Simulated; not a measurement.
## Sensitivity of a calculation on a sheet of HfS2 (3 atoms in the cell) to its settings

```
CELL_PARAMETERS angstrom
      3.61343     0.00000     0.00000
     -1.80672     3.12932     0.00000
      0.00000     0.00000    16.93792
ATOMIC_POSITIONS crystal
  Hf 0.99977 0.99186 0.50280
  S  0.34933 0.67657 0.58799
  S  0.65090 0.33157 0.40921
```

Base run A: PBE, PAW files, self-consistent single point.

Its settings: basis.ecutwfc = 420 eV; kpoints.mp_grid.grid = 6 6 1; hamiltonian.xc = pbe; hamiltonian.pseudopotentials = {kind: paw} (the program's default PAW files); scf.occupations.method = cold; scf.occupations.width = 0.1 eV.

The starting cell was generated: these elements placed on a structure prototype, without a prior relaxation; it need not be a known phase or ordering of this composition. Its atoms were displaced at random. Spin-orbit coupling is off. In the base run, forces exceed 1 eV/Å.

ΔF is the free energy per atom less that of run A. A dash stands where there is no value to compare (another energy zero or no entropy term, no result, no spin, no clean gap, or a mesh too coarse for one). Total energies depend on the potentials, the functional and any Hubbard or dispersion term, so they are compared only between runs that share all of them.

Run A gave: largest force (eV/Å) 1.224; gap on the mesh (eV) 0.904; k-points 20.

Runs:
- B: scf.convergence.dr2_threshold: default (1e-07 eV) → 1e-06 eV
- C: kpoints.mp_grid.grid: 6 6 1 → 4 4 1; hamiltonian.xc: pbe → hse06; kpoints.mp_grid.shift: default → 0.5 0.5 0 [HSE06]
- D: kpoints.mp_grid.grid: 6 6 1 → 9 9 1
- E: scf.occupations.method: cold → fermi_dirac; scf.occupations.width: 0.1 eV → 0.3 eV
- F: scf.mixing.algorithm: default (the program chose MSR1) → broyden; scf.mixing.beta: default → 0.9
- G: scf.mixing.preconditioner: default (the program chose Resta) → kerker; scf.mixing.q_tf: default → 3

Task: What does run C change against A?

Result: The largest force goes from 1.224 to 1.458 eV/Å and the gap on the mesh goes from 0.904 to 2.389 eV. Not all of this rise is due to the functional: the shifted mesh leaves out Γ, where run A has its highest filled level, and M, so it overstates the HSE06 gap.

Task: What does run E change against A?

Result: The free energy falls by 11.7 meV/atom and the largest force goes from 1.224 to 1.162 eV/Å.

Task: What does run D change against A?

Result: The free energy falls by 4.0 meV/atom, the largest force hardly changes (1.224 to 1.217 eV/Å) and the gap on the mesh goes from 0.904 to 0.937 eV. The wider gap is not the better converged one: the 9 9 1 mesh leaves out the zone-edge point M, which the 6 6 1 mesh holds.

```csv
run,ΔF (meV/atom),largest force (eV/Å),gap on the mesh (eV),k-points
A,0.00,1.224,0.904,20
B,0.00,1.223,0.904,20
C,–,1.458,2.389,8
D,-4.0,1.217,0.937,41
E,-11.7,1.162,–,20
F,0.00,1.224,0.904,20
G,0.00,1.224,0.904,20
```

Keys are those of the program.
